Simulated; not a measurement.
# MgF2 (Pa-3, No. 205, 12 atoms in the cell; start mp-1746; a measured phase of this formula has another space group): properties by level of theory

```
level (code)           lattice parameter a (Å)  cohesive energy (eV/atom)
---------------------  -----------------------  -------------------------
PBE                             5.015                          ?
PBEsol                              ?                          ?
PBE-D3(BJ)                      4.977                       4.88
r²SCAN                              ?                          ?
r²SCAN+rVV10                        ?                          ?
```

Some entries are withheld; supply them.


- PBE, cohesive energy (eV/atom): 4.73
- PBEsol, lattice parameter a (Å): 4.954
- PBEsol, cohesive energy (eV/atom): 4.96
- r²SCAN, lattice parameter a (Å): 4.935
- r²SCAN, cohesive energy (eV/atom): 4.93
- r²SCAN+rVV10, lattice parameter a (Å): 4.919
- r²SCAN+rVV10, cohesive energy (eV/atom): 5.02

Caveats: the relaxation could not lower the start's symmetry, so the cell can be a saddle point above a distorted one (PBE, PBEsol, PBE-D3(BJ), r²SCAN, r²SCAN+rVV10). The program's density-functional and Hartree–Fock values are scalar-relativistic unless marked +SOC, with PAW data made under PBE.

Free atoms are spin-polarised, in the lowest state found; at levels without +SOC their spin–orbit coupling is left out.

Computed values are for the static lattice.

A start named mp-… is a Materials Project structure, which need not be a measured phase.
